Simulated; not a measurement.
Stackings of TiSe2 on TiSe2

Shifts are of the upper layer in fractions of its own cell; each row is held in its registry by symmetry or ends near it. The vacuum step is the top level less the bottom one. Sheets (TiSe2 octahedral (1T)).

Level of all geometries and values: PBE+D3(BJ) (plane waves to 420 eV, PAW). The in-plane cell is the same in all rows and held fixed, with one formula unit per layer, so no charge-density wave can form. Spin–orbit coupling is left out; the runs are not spin-polarised. A dipole correction is on.

| registry and contact | space group | spacing (Å) | energy over the lowest (meV/Å²) | vacuum step (eV) |
|---|---|---|---|---|
| antiparallel, no shift; facing Se atop Se | P-6m2 | 3.42 | 11.2 | 0.00 |
| antiparallel, shifted by (1/3,2/3); facing atoms over hollows or bridges | P3m1 | [?] | 3.2 | -0.04 |
| parallel, no shift; facing atoms over hollows or bridges | P-3m1 | 2.82 | 0.0 | 0.00 |
| parallel, shifted by (1/3,2/3); facing atoms over hollows or bridges | P-3m1 | 3.05 | 5.0 | 0.00 |
| parallel, shifted by (2/3,1/3); facing Se atop Se | P-3m1 | 3.43 | 11.5 | 0.00 |

Question: Complete the blanks.

Answer: 
- antiparallel, shifted by (1/3,2/3); facing atoms over hollows or bridges, spacing (Å): 2.95
